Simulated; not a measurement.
BP tubes

Level of theory: PBE (plane waves to 420 eV, PAW). Each body is periodic along its axis alone, with about 11 Å of vacuum beside it. Hypothetical models, rolled from the flat sheet. Each keeps the symmetry and period of its start, and lower forms weren't sought.

```
body     diameter (Å)  x = 1/diameter²  energy over the flat sheet (meV/atom)
-------  ------------  ---------------  -------------------------------------
(10,0)          10.31           0.0094                                     55
(12,0)          12.34           0.0066                               withheld
(7,7)           12.47           0.0064                                     38
(11,11)         19.53           0.0026                                     16
```

Question: Fit a straight line in x to the 3 rows given and predict the withheld one.

Answer: Bending a plate to a radius R costs an energy that goes as 1/R². Least squares through the means (x̄ = 0.0061, ȳ = 36.3) gives y = +1 + 5740 x, which misses the given rows by 0 meV/atom at most. At x = 0.0066 it predicts 39 meV/atom. The calculation gives 39 meV/atom, so the line is off by 0 meV/atom.
